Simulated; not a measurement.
Results of HSE06 form with 10 % exact exchange (plane waves, PAW) for CaZrN2 (R-3m, No. 166; start mp-1029267).

Run with plane-wave cutoff 460 eV, 8×8×8 k mesh, Fermi–Dirac smearing 0.01 eV, scalar-relativistic PAW data made under PBE.

Cell (relaxed with PBEsol):

```
CELL_PARAMETERS angstrom
      1.64296     0.94856     5.55596
     -1.64296     0.94856     5.55596
      0.00000    -1.89713     5.55596
ATOMIC_POSITIONS crystal
  Ca 0.00000 0.00000 0.00000
  Zr 0.50000 0.50000 0.50000
  N  0.23853 0.23853 0.23853
  N  0.76147 0.76147 0.76147
```

### Question
Give the computed band gap, smallest direct gap on the k points sampled and direct gap at Γ.

### Answer

band gap: 0.79 eV (on the SCF k mesh)
smallest direct gap on the k points sampled: 1.44 eV
direct gap at Γ: 3.12 eV

Note: cell and atoms aren't relaxed at this level (pressure 4.2 GPa).

Spin–orbit coupling is not included.

The computed numbers hold no vibrational or temperature effects.

A start named mp-… is a Materials Project structure, which can be a computed phase never made.
